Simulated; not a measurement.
Adsorption energy and surface dipole of Cl on the 1x1 (110) surface of bcc Mo, one in a 1x1 cell, started at the site 'bridge Mo-Mo (span 2.7 Å)', worked from the runs' numbers; total energies count from the potentials' own zero.

All values below come from PBE (plane waves to 420 eV, PAW).

Model: slab of 4 Mo atoms, 6.5 Å thick at the start under the adsorbate (thin: gaps and levels are the slab's own), 12x12x1 mesh, Fermi-Dirac 0.1 eV, dipole correction, 2 atoms held, the rest relaxed; symmetry of the start imposed; no spin, no spin-orbit, no U, no dispersion correction. At the end it is bonded to 2 Mo. In PBE this state lies 0.06 eV over the lowest of the starts that converged ('hollow Mo-Mo-Mo').

| quantity | value |
|---|---|
| slab with the adsorbate | -20902.354 eV |
| clean slab, same cell and mesh | -19821.607 eV |
| reference, ½ Cl2(g) | -1079.444 eV |
| area of the cell | 7.06 Å² |
| change of the step from the bottom to the top vacuum level | 0.192 eV |

**Question.** What is the adsorption energy against this reference?

**Answer.** E(slab + adsorbate) − E(slab) − E(reference) = -1.30 eV, so in this state the adsorbate is more stable than in the reference, at a coverage of 14.16 a nm².
